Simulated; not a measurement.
**Alloy series in Sc**

Start from Sc in the hcp (Mg type) structure (space group P6_3/mmc, No. 194; a = 3.329 Å, c = 5.192 Å).

The other end (x = 1) is Ca in the hcp (Mg type) structure (space group P6_3/mmc, No. 194; a model cell): 43.41 Å³/atom, gap zero; this end may not be an ambient phase.

Ca replaces a fraction x of Sc; each row is one arrangement (x, atoms in the cell, starting space group or random), fully relaxed.

All numbers come from an electronic-structure code, r2SCAN, PAW, cutoff 500 eV, no SOC.

Notes on the quantities. mixing energy: to 0.01 eV only: unlike meshes or grids; deviation of the volume from the linear: Vegard-type) interpolation.

```csv
change,density,mixing energy,deviation of the volume from the linear,shortest interatomic distance
base,3.00 g/cm³,–,–,3.230 Å
"x(Ca) = 0.25, 8 atoms, P2_1/m",2.57 g/cm³,+0.13 eV/atom,-4.5 %,3.112 Å
"x(Ca) = 0.333, 6 atoms, C2/m",2.42 g/cm³,+0.17 eV/atom,-4.2 %,3.128 Å
"x(Ca) = 0.5, 8 atoms, Pmm2",2.19 g/cm³,+0.25 eV/atom,-5.5 %,3.376 Å
"x(Ca) = 0.5, 8 atoms, Pm",2.18 g/cm³,+0.24 eV/atom,-5.4 %,3.197 Å
"x(Ca) = 0.625, 8 atoms, Fmm2",2.02 g/cm³,+0.26 eV/atom,-5.5 %,3.492 Å
```

Each cell is one ordered arrangement of few atoms, which overstates ordering effects compared with a random alloy. Stability against distortions was not tested. All final runs are without spin polarisation. An odd electron count without spin: Ca5Sc3. CaSc3, CaSc2, CaSc and Ca5Sc3 have a high density of states at the Fermi level and may be magnetic at this level. This is not the structure that Ca has at room temperature and ambient pressure.
